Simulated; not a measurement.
Surface energy of the (22-41) surface of hexagonal WC in its 1x1 cell (cut with top plane W, bottom plane C), outermost plane spacing 0.35 Å in the ideal cut, worked from total energies, which count from the potentials' own zero.

These are PBE (plane waves to 420 eV, PAW) values and carry that method's errors.

Slab: 30 atoms, C15W15, 10.3 Å thick at the start (thin: gaps and levels are the slab's own); k 8x7x1, smearing 0.1 eV, dipole-corrected; all atoms relaxed; no symmetry held; no spin, no spin-orbit, no U.

| quantity | value |
|---|---|
| slab, C15W15 | -159525.8298 eV |
| bulk cell, CW, on the slab's in-plane mesh | -10636.0591 eV |
| area of one face | 29.749 Å² |

### Question
What surface energy follows, as the mean over the slab's two faces?

### Answer
the slab holds N = 15 bulk cells, so E(slab) − N·E(bulk) = 15.057 eV. Divided by 2A = 59.50 Å² this is 253.1 meV/Å², and with 1 eV/Å² = 16.02 J/m², γ = 4.05 J/m².
